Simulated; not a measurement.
A 94-atom cell of O vacancy + O vacancy in monoclinic ZrO2, charge +2, off equilibrium (a step of a relaxation). The numbers are results of PBE, PAW (plane waves to 420 eV), not measurements. 2×2×2 shifted k-points, no spin polarisation. The relaxation began from the geometry relaxed at the charge before, with small random moves.

```
94
Lattice="10.379 0.000 -0.006 0.000 10.484 0.000 -1.801 0.000 10.606" Properties=species:S:1:pos:R:3 pbc="T T T"
Zr     1.250     0.209     1.114
Zr     0.855     2.527     3.657
Zr     3.532     2.851     1.521
Zr     3.070     5.027     4.217
O     -0.049     1.578     2.003
O      1.536     3.791     5.209
O      1.906     3.957     2.537
O      2.396     1.287     2.823
O      2.827     1.340     0.129
O      4.264     3.546     3.442
O      4.737     4.328     0.789
Zr     0.367     0.155     6.528
Zr    -0.101     2.414     9.072
Zr     2.613     2.915     6.911
Zr     2.148     5.045     9.515
O     -1.340     0.967     9.854
O     -0.868     1.692     7.105
O      0.568     3.893    10.492
O      1.008     3.995     7.851
O      1.499     1.272     8.033
O      3.377     3.559     8.754
O      3.828     4.368     6.127
Zr     1.232     5.492     1.111
Zr     0.788     7.649     3.766
Zr     3.503     8.080     1.532
Zr     3.051    10.224     4.153
O     -0.411     6.133     4.492
O      0.011     6.953     1.880
O      1.453     9.196     5.191
O      1.918     9.199     2.520
O      2.361     6.512     2.788
O      2.828     6.583     0.135
O      4.265     8.758     3.438
O      4.730     9.564     0.786
Zr     0.329     5.495     6.434
Zr    -0.106     7.641     9.079
Zr     2.630     8.083     6.846
Zr     2.172    10.252     9.503
O     -1.340     6.171     9.828
O     -0.862     6.995     7.141
O      0.573     9.138    10.480
O      1.036     9.200     7.849
O      1.470     6.539     8.095
O      1.922     6.594     5.435
O      3.393     8.787     8.740
O      3.791     9.604     6.086
Zr     6.428     0.227     1.087
Zr     5.963     2.408     3.764
Zr     8.673     2.827     1.547
Zr     8.228     5.022     4.200
O      4.729     0.934     4.515
O      5.222     1.716     1.853
O      6.653     3.892     5.179
O      7.125     3.955     2.524
O      7.561     1.241     2.783
O      8.022     1.353     0.127
O      9.419     3.416     3.535
O      9.927     4.285     0.822
Zr     5.501     0.254     6.417
Zr     5.097     2.406     9.070
Zr     7.801     2.850     6.833
Zr     7.337     5.012     9.495
O      3.861     0.933     9.814
O      4.285     1.722     7.157
O      5.762     3.900    10.478
O      6.212     3.982     7.833
O      6.664     1.297     8.073
O      7.122     1.325     5.403
O      8.571     3.533     8.739
O      9.002     4.362     6.114
Zr     6.449     5.471     1.104
Zr     5.966     7.593     3.740
Zr     8.701     8.097     1.514
Zr     8.071    10.186     4.133
O      4.769     6.139     4.517
O      5.203     6.926     1.861
O      6.625     9.123     5.155
O      7.074     9.177     2.516
O      7.575     6.512     2.772
O      8.037     6.589     0.122
O      9.481     8.884     3.412
O      9.950     9.527     0.729
Zr     5.560     5.476     6.431
Zr     5.097     7.642     9.064
Zr     7.796     8.110     6.829
Zr     7.351    10.271     9.476
O      3.872     6.169     9.813
O      4.338     6.970     7.152
O      5.767     9.151    10.467
O      6.226     9.226     7.803
O      6.707     6.545     8.071
O      7.140     6.592     5.416
O      8.612     8.850     8.665
O      9.044     9.678     5.962
```

Which atoms (counted from 1) feel the largest forces, and how much energy is released by the end of this relaxation?


| atom | Fx | Fy | Fz | size (eV/Å) |
|---|---|---|---|---|
| Zr12 | -0.28 | -0.07 | 0.14 | 0.32 |
| O42 | 0.16 | -0.13 | 0.13 | 0.25 |
| O29 | -0.02 | -0.22 | -0.06 | 0.23 |
| Zr74 | -0.19 | -0.03 | 0.05 | 0.20 |
| Zr2 | 0.04 | 0.18 | -0.01 | 0.18 |
Relaxation lowers the energy by 0.029 eV.
